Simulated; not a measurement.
A structure of KTaO3/NaTaO3 cubic perovskite (001) superlattice K5Na3Ta8O24 on KTaO3, with like interfaces (NaTaO3 held in this type, which need not be the stable form; untilted and non-polar, as the cell's symmetry holds it, where a distortion can lie lower) off equilibrium:

```
CELL_PARAMETERS angstrom
      4.02460     0.00000     0.00000
      0.00000     4.02460     0.00000
      0.00000     0.00000    31.94211
ATOMIC_POSITIONS crystal
  K  0.00000 0.00000 0.00000
  O  0.50000 0.50000 0.00000
  Ta 0.50000 0.50000 0.06300
  O  0.50000 0.00000 0.06300
  O  0.00000 0.50000 0.06300
  K  0.00000 0.00000 0.12600
  O  0.50000 0.50000 0.12600
  Ta 0.50000 0.50000 0.18899
  O  0.50000 0.00000 0.18899
  O  0.00000 0.50000 0.18899
  K  0.00000 0.00000 0.25199
  O  0.50000 0.50000 0.25199
  Ta 0.50000 0.50000 0.31499
  O  0.50000 0.00000 0.31499
  O  0.00000 0.50000 0.31499
  K  0.00000 0.00000 0.37799
  O  0.50000 0.50000 0.37799
  Ta 0.50000 0.50000 0.44099
  O  0.50000 0.00000 0.44099
  O  0.00000 0.50000 0.44099
  K  0.00000 0.00000 0.50399
  O  0.50000 0.50000 0.50399
  Ta 0.50000 0.50000 0.56698
  O  0.50000 0.00000 0.56698
  O  0.00000 0.50000 0.56698
  Na 0.00000 0.00000 0.62865
  O  0.50000 0.50000 0.62865
  Ta 0.50000 0.50000 0.69032
  O  0.50000 0.00000 0.69032
  O  0.00000 0.50000 0.69032
  Na 0.00000 0.00000 0.75199
  O  0.50000 0.50000 0.75199
  Ta 0.50000 0.50000 0.81366
  O  0.50000 0.00000 0.81366
  O  0.00000 0.50000 0.81366
  Na 0.00000 0.00000 0.87533
  O  0.50000 0.50000 0.87533
  Ta 0.50000 0.50000 0.93700
  O  0.50000 0.00000 0.93700
  O  0.00000 0.50000 0.93700
```

Method: PBE (plane waves to 420 eV, PAW). Spin–orbit coupling is left out; the runs are not spin-polarised. Its k-point mesh 6×6×1, Fermi–Dirac width 0.01 eV.

What forces act on the atoms (eV/Å, in the order given), and what is the pressure?


```tsv
atom	Fx	Fy	Fz
K1	0.000	0.000	0.003
O2	0.000	0.000	0.089
Ta3	0.000	0.000	-0.002
O4	0.000	0.000	-0.002
O5	0.000	0.000	-0.002
K6	0.000	0.000	0.001
O7	0.000	0.000	0.005
Ta8	0.000	0.000	0.000
O9	0.000	0.000	0.000
O10	0.000	0.000	0.000
K11	0.000	0.000	0.000
O12	0.000	0.000	0.000
Ta13	0.000	0.000	0.000
O14	0.000	0.000	0.000
O15	0.000	0.000	0.000
K16	0.000	0.000	-0.001
O17	0.000	0.000	-0.005
Ta18	0.000	0.000	0.002
O19	0.000	0.000	0.002
O20	0.000	0.000	0.002
K21	0.000	0.000	-0.003
O22	0.000	0.000	-0.089
Ta23	0.000	0.000	-0.420
O24	0.000	0.000	0.182
O25	0.000	0.000	0.182
Na26	0.000	0.000	-0.009
O27	0.000	0.000	-0.100
Ta28	0.000	0.000	0.000
O29	0.000	0.000	0.002
O30	0.000	0.000	0.002
Na31	0.000	0.000	0.000
O32	0.000	0.000	0.000
Ta33	0.000	0.000	0.000
O34	0.000	0.000	-0.002
O35	0.000	0.000	-0.002
Na36	0.000	0.000	0.009
O37	0.000	0.000	0.100
Ta38	0.000	0.000	0.420
O39	0.000	0.000	-0.182
O40	0.000	0.000	-0.182
```

Pressure: -0.97 GPa.
